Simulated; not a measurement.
The reference is KNbO3 in the cubic perovskite structure (space group Pm-3m, No. 221; a = 4.026 Å).

(Cell as relaxed with PBE.)

Levels (PAW): PBE (420 eV, scalar-relativistic without spin-orbit coupling); r2SCAN (500 eV, no spin-orbit coupling).

Each level relaxes its own structure.

```tsv
base	PBE	r2SCAN
volume per atom	13.06 Å³	12.76 Å³
lattice parameter a	4.026 Å	3.996 Å
band gap	1.53 eV	1.95 eV
```

Now apply this change: cell and atoms relaxed at a pressure of 9 GPa.

| quantity | PBE | r2SCAN |
|---|---|---|
| band gap | 1.62 eV | 2.05 eV |
| smallest direct gap | 2.27 eV | 2.72 eV |
| lattice parameter a | 3.965 Å | 3.941 Å |
| shift of the gap caused by the change | +0.09 eV | +0.10 eV |

PBE's band gap lies 0.424 eV below r2SCAN's; PBE's smallest direct gap lies 0.45 eV below r2SCAN's; PBE's lattice parameter a lies 0.024 Å above r2SCAN's (0.6 %). Neither level is exact; r2SCAN is the comparison here, not a measurement.

Load acts through the strain it causes; cell and atoms are relaxed under it. No phonon test of stability was made. Competing high-pressure phases were not computed. Many cubic perovskites are stable only at high temperature; tilts and polar distortions were not tested. This is not the structure that KNbO3 has at room temperature and ambient pressure.
